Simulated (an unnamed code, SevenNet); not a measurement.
# Lattice parameter c of BeSO4 (I-4, No. 82) at several levels of theory

No measured value is used here.

```json
[
 {"level (code)": "SevenNet-l3i5", "value (Å)": "6.965"},
 {"level (code)": "LDA (unnamed code)", "value (Å)": "6.865"},
 {"level (code)": "PBE (unnamed code)", "value (Å)": "6.976"},
 {"level (code)": "PBE-D3(BJ) (unnamed code)", "value (Å)": "6.955"},
 {"level (code)": "PBE-D4 (unnamed code)", "value (Å)": "6.954"},
 {"level (code)": "r²SCAN (unnamed code)", "value (Å)": "6.915"},
 {"level (code)": "r²SCAN-D4 (unnamed code)", "value (Å)": "6.906"}
]
```

The unnamed code's density-functional and Hartree–Fock values are scalar-relativistic unless marked +SOC, with PAW data made under PBE.

Machine-learned potentials (SevenNet-l3i5) are trained on DFT data: a solid inside that data is no test of them.

The unnamed code is a first-principles code.
